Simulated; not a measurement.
1T (CdI2-type) PtTe2 was calculated with r²SCAN (PAW).

Numerical settings: plane-wave cutoff 560 eV, 18×18×12 k mesh (along the axes of the cell as run), Fermi–Dirac smearing 0.05 eV, scalar-relativistic PAW data made under PBE.

Energies at three volumes about the minimum:

| V (Å³/atom) | E − E_lowest (meV/atom) |
|---|---|
| 25.512 | 0.89 |
| 26.032 | 0.00 |
| 26.553 | 0.62 |

Task: Fit a parabola by hand: where is the minimum, and what is the bulk modulus?

Result: Slopes: (0.00 − 0.89)/(26.032 − 25.512) = -1.712 and (0.62 − 0.00)/(26.553 − 26.032) = 1.190 meV/Å³. Curvature E″ = 2 × (1.190 − (-1.712))/(26.553 − 25.512) = 5.575 meV/Å⁶. From the middle of the first interval, the slope vanishes at V0 = 25.7720 − (-1.712)/5.575 = 26.079 Å³/atom. B = V0 E″ = 26.079 × 5.575 meV/Å³ × 0.1602 GPa per meV/Å³ = 23.3 GPa. The full Birch–Murnaghan fit to all volumes gives V0 = 26.044 Å³/atom and B0 = 22.8 GPa.

Shape and atoms are relaxed at each volume.

Note: the cell comes from a level without a dispersion term, which matters for the spacing of layers, chains or molecules.
